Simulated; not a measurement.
GaN under load (space group P6_3mc), PBEsol, rigid bands. Condition of this run: biaxial strain xx = yy = +3 %, z clamped. Band gap 1.45 eV, N_c = 1.36e18 cm⁻³ and N_v = 3.00e19 cm⁻³ at 300 K, conductivity masses along z (a = (3.28, 0.00, 0.00) Å; b = (-1.64, 2.84, 0.00) Å; c = (0.00, 0.00, 5.19) Å) of 0.145 mₑ (electrons) and 0.391 mₑ (holes). Take k_BT = 0.02585 eV.

What thermal injection velocity √(2k_BT/πm) limits a ballistic channel along the direction named?

1.41e7 cm/s for electrons and 8.60e6 cm/s for holes, a ratio of √(m_h/m_e) = 1.64, for dilute carriers.

Find the intrinsic carrier density and the intrinsic Fermi level.

n_i = √(N_c N_v) exp(−E_g/2k_BT) = 4.2e6 cm⁻³ with the PBEsol gap. PBEsol makes the gap of GaN far too small, so the real n_i is lower by many orders of magnitude. The level lies (k_BT/2) ln(N_v/N_c) = 40 meV from mid-gap (positive towards the conduction band). Each 0.1 eV added to the gap lowers n_i by a factor of 6.9.

A film of it is 3 nm thick, with its normal along the direction named. Estimate the confinement energies in an infinite well.

ħ²π²/(2m t²) = 0.376 eV·nm²/(m/mₑ × t²) gives 288 meV for electrons and 107 meV for holes, so the gap would widen to about 1.85 eV. Finite barriers and nonparabolic bands lower this, and with several valleys or bands the heaviest mass along the normal sets the lowest level, not this average.

Rigid bands with the computed gap, which is too small for GaN, as is the film's widened gap built on it; masses take one relaxation time for all states. Spin-orbit coupling is left out; where it splits the top of the valence band, N_v and the p-type Seebeck coefficient come out somewhat high without it.
